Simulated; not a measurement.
**Hypothetical rock salt BeTe: thickness series**

The parent structure is BeTe in the rock salt structure (space group Fm-3m, No. 225; a = 5.302 Å; a hypothetical phase, not in the database extracts checked). Axes: x, y, z lie along the cube axes.

Free-standing slabs (2 atom(s) a layer) normal to the z axis with 15 Å of vacuum; in-plane cell held at bulk, atoms relaxed. On relaxation the slabs of 4 and 6 layers split into two-layer sheets with wider gaps between them, and the slab of 2 layers is one such sheet: these are no longer rock salt films.

All numbers come from DFT with PBEsol, PAW potentials and a 420 eV plane-wave cutoff, without spin-orbit coupling.

Notes on the quantities. excess energy per area of both faces: slab less rock salt bulk energy over the cell's area (not twice a rock salt surface energy where the slab has split into sheets); uncertain by up to 0.2 J/m²; layer's space group: with vacuum.

| change | excess energy per area of both faces | thickness between the outermost nuclei | layer's space group |
|---|---|---|---|
| 1 layer | – | – | P4/mmm (No. 123) |
| 2 layers | 0.22 J/m² | 3.08 Å | P4/nmm (No. 129) |
| 3 layers | 0.6 J/m² | 5.50 Å | P4/mmm (No. 123) |
| 4 layers | 0.3 J/m² | 9.05 Å | P4/nmm (No. 129) |
| 5 layers | 0.5 J/m² | 10.91 Å | P4/mmm (No. 123) |
| 6 layers | 0.3 J/m² | 15.05 Å | P4/nmm (No. 129) |
| 7 layers | 0.4 J/m² | 16.47 Å | P4/mmm (No. 123) |

The excess energy carries the mismatch between the slab's and the bulk's meshes. Whether these cells are dynamically stable was not tested. All final runs are without spin polarisation.
